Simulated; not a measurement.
Start of a relaxation of (CdS)11/(CdSe)4 zinc blende (111) superlattice on InP (CdS and CdSe held in this type, which need not be the stable form):

```
CELL_PARAMETERS angstrom
      4.21436     0.00000     0.00000
     -2.10718     3.64974     0.00000
      0.00000     0.00000    52.38068
ATOMIC_POSITIONS crystal
  Cd 0.00000 0.00000 0.00000
  S  0.00000 0.00000 0.04899
  Cd 0.33333 0.66667 0.06532
  S  0.33333 0.66667 0.11431
  Cd 0.66667 0.33333 0.13064
  S  0.66667 0.33333 0.17962
  Cd 0.00000 0.00000 0.19595
  S  0.00000 0.00000 0.24494
  Cd 0.33333 0.66667 0.26127
  S  0.33333 0.66667 0.31026
  Cd 0.66667 0.33333 0.32659
  S  0.66667 0.33333 0.37558
  Cd 0.00000 0.00000 0.39191
  S  0.00000 0.00000 0.44089
  Cd 0.33333 0.66667 0.45722
  S  0.33333 0.66667 0.50621
  Cd 0.66667 0.33333 0.52254
  S  0.66667 0.33333 0.57153
  Cd 0.00000 0.00000 0.58786
  S  0.00000 0.00000 0.63685
  Cd 0.33333 0.66667 0.65318
  S  0.33333 0.66667 0.70216
  Cd 0.66667 0.33333 0.71849
  Se 0.66667 0.33333 0.77128
  Cd 0.00000 0.00000 0.78887
  Se 0.00000 0.00000 0.84165
  Cd 0.33333 0.66667 0.85925
  Se 0.33333 0.66667 0.91203
  Cd 0.66667 0.33333 0.92962
  Se 0.66667 0.33333 0.98241
```

The numbers are results of PBE (plane waves to 420 eV, PAW), not measurements. Scalar-relativistic, without spin–orbit coupling. Its k-point mesh 9×9×1, Fermi–Dirac width 0.01 eV.

Held fixed: cell quantities a, b, angles; free forces relaxed under 0.02 eV/Å.

Task: What does it relax into, and how much energy is released?

Result: The energy falls by 0.126 eV, and the end has space group P3m1, which the start had and the run cannot lower.

```
CELL_PARAMETERS angstrom
      4.21436     0.00000     0.00000
     -2.10718     3.64974     0.00000
      0.00000     0.00000    52.24249
ATOMIC_POSITIONS crystal
  Cd 0.00000 0.00000 0.00085
  S  0.00000 0.00000 0.04985
  Cd 0.33333 0.66667 0.06591
  S  0.33333 0.66667 0.11505
  Cd 0.66667 0.33333 0.13112
  S  0.66667 0.33333 0.18026
  Cd 0.00000 0.00000 0.19634
  S  0.00000 0.00000 0.24548
  Cd 0.33333 0.66667 0.26155
  S  0.33333 0.66667 0.31070
  Cd 0.66667 0.33333 0.32678
  S  0.66667 0.33333 0.37592
  Cd 0.00000 0.00000 0.39200
  S  0.00000 0.00000 0.44114
  Cd 0.33333 0.66667 0.45722
  S  0.33333 0.66667 0.50636
  Cd 0.66667 0.33333 0.52243
  S  0.66667 0.33333 0.57157
  Cd 0.00000 0.00000 0.58763
  S  0.00000 0.00000 0.63676
  Cd 0.33333 0.66667 0.65282
  S  0.33333 0.66667 0.70197
  Cd 0.66667 0.33333 0.71803
  Se 0.66667 0.33333 0.76929
  Cd 0.00000 0.00000 0.78885
  Se 0.00000 0.00000 0.83994
  Cd 0.33333 0.66667 0.85952
  Se 0.33333 0.66667 0.91061
  Cd 0.66667 0.33333 0.93018
  Se 0.66667 0.33333 0.98126
```
